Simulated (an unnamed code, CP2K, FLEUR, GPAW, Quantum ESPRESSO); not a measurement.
# One structure in several programs: CsCo2As2 (I4/mmm, 5 atoms in the cell)

Self-consistent single point.

```
CELL_PARAMETERS angstrom
     -1.90055     1.90055     7.53960
      1.90055    -1.90055     7.53960
      1.90055     1.90055    -7.53960
ATOMIC_POSITIONS crystal
  Cs 0.00000 0.00000 0.00000
  Co 0.75000 0.25000 0.50000
  Co 0.25000 0.75000 0.50000
  As 0.33601 0.33601 0.00000
  As 0.66399 0.66399 0.00000
```

All programs got the same cell, k-point mesh and kind of occupations (in the unnamed code's words: kpoints.mp_grid.grid = 6 6 6; scf.occupations.method = gaussian; scf.occupations.width = 0.136 eV); potentials, basis and cutoffs are each program's usual ones.

```json
[
 {"code": "FLEUR", "model": "PBEsol, all-electron FLAPW (FLEUR), scalar-relativistic valence", "pressure (GPa)": "–", "largest force (eV/Å)": "0.168", "k-points": "30", "cutoff": "Kmax 4 1/bohr"},
 {"code": "Quantum ESPRESSO", "model": "PBEsol, PSlibrary PAW (PBE) pseudopotentials", "pressure (GPa)": "-2.41", "largest force (eV/Å)": "0.032", "k-points": "30", "cutoff": "50 Ry"},
 {"code": "CP2K", "model": "PBEsol, GPW, DZVP-MOLOPT-SR-GTH basis, GTH-PBE potentials (GTH_POTENTIALS)", "pressure (GPa)": "-0.74", "largest force (eV/Å)": "0.421", "k-points": "112", "cutoff": "grid 600 Ry"},
 {"code": "GPAW", "model": "PBEsol, GPAW PAW datasets PBEsol (made by gpaw-setup)", "pressure (GPa)": "-2.21", "largest force (eV/Å)": "0.012", "k-points": "30", "cutoff": "850 eV"},
 {"code": "unnamed code", "model": "PBEsol, PAW files made with PBE", "pressure (GPa)": "-2.92", "largest force (eV/Å)": "0.159", "k-points": "30", "cutoff": "default"}
]
```

A dash marks a value that a program does not give, or that is left out as unsure.

The spread over the programs that give each value: pressure within 2.18 GPa; largest force within 0.409 eV/Å.

The starting cell comes from a database of computed structures (which also holds hypothetical and non-ambient phases and stackings), without a prior relaxation at this level. Its lattice was rescaled by a random factor within 2.5 % of one. On the unnamed code's run: Spin polarisation is off; with an odd number of electrons in the cell that forces a metal, and a magnetic state may lie lower.

Q: Why do the programs differ, and what cannot be compared?

A: Differences of this kind can come from the potentials, where these differ, and from what each basis and cutoff leave unconverged. The valence holds different numbers of electrons (FLEUR 69, Quantum ESPRESSO 37, CP2K 53, GPAW 37, the unnamed code 73). The zero of total energies and Fermi levels follows the potentials and each program's conventions, so they are not compared here. CP2K uses small atom-centred bases, whose incompleteness enters pressures, forces and empty levels differently from a plane-wave cutoff. FLEUR treats all electrons, but the usual bases taken here (sphere radii, linearisation, local orbitals, empty states) were not tested for convergence, so the values are no reference for the others. The unnamed code's pressure is given at a fixed set of plane waves, as the other plane-wave codes print theirs; with its correction for the finite basis it is -2.88 GPa. The programs reduce the same mesh by symmetry to different extents, which changes the work and not the result. In the pressure, CP2K (by 1.67) lies more than 1 GPa from the median of the plane-wave programs. In the force vectors, FLEUR (by 0.155), CP2K (by 0.433) and the unnamed code (by 0.147) lie more than 0.08 eV/Å from the median of the plane-wave programs.

Left out of this page: ABINIT (stopped by limits of time or memory); Elk (not drawn, or without a comparable value); SIESTA (unsound by tests on forces, stress, charge or solver warnings).

Keys are those of the unnamed code.
